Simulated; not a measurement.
A (0001) superlattice of 6 layers of ZnO and 6 of CdO (both in the wurtzite type), in-plane lattice that of ZnO strained by -3 %; the cell holds Zn6O12Cd6 (CdO held in this type, which need not be the stable form). The layers are 16.3 Å (ZnO) and 19.8 Å (CdO) thick, and the averaged potential energy of an electron has a slope of +7.1 MV/cm × e in ZnO.

Computed with PBE (plane waves to 420 eV, PAW). Spin–orbit coupling is left out. At this level neither the superlattice nor bulk CdO squeezed to this in-plane lattice has a gap, so free charge can screen part of the fields, and they aren't those of two insulating layers. Its k-point mesh 12×12×1, Fermi–Dirac width 0.01 eV.

Task: What slope does periodicity ask of CdO, and what drop builds up across ZnO?

Result: The potential must return over a period, so the slope in CdO is −(+7.1) × 16.3 / 19.8 = -5.9 MV/cm × e if the steps at the two interfaces cancel; the supercell shows -4.7. The drop across ZnO is 1.16 eV.
